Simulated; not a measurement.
Consider InHO2 (space group Pmn2_1, No. 31).

```
CELL_PARAMETERS angstrom
      3.29180     0.00000     0.00000
      0.00000     4.56342     0.00000
      0.00000     0.00000     5.29418
ATOMIC_POSITIONS crystal
  In 0.00000 0.73217 0.99958
  In 0.50000 0.26783 0.49958
  H  0.00000 0.79056 0.48331
  H  0.50000 0.20944 0.98331
  O  0.00000 0.52650 0.63432
  O  0.50000 0.47350 0.13432
  O  0.00000 0.97963 0.36479
  O  0.50000 0.02037 0.86479
```

Cartesian axes are those of the cell as printed.

Calculations: PBEsol/PAW, no SOC.

Perturbation: tensor shear ε_yz = +1.04 % (engineering shear γ = 0.0208); the atoms relax in the strained cell.

Problem. Predict the stress tensor and what it implies for the stiffness.

Solution. Stress of the strained cell less that of the base (GPa, compression positive):
```
   0.04    0.00    0.00
   0.00    0.05   -2.01
   0.00   -2.01    0.04
```

Then −Δσ/γ with γ = 2ε = 0.0208 gives relaxed-ion elastic constants: C44 ≈ 96 GPa.

Stability against distortions was not tested.
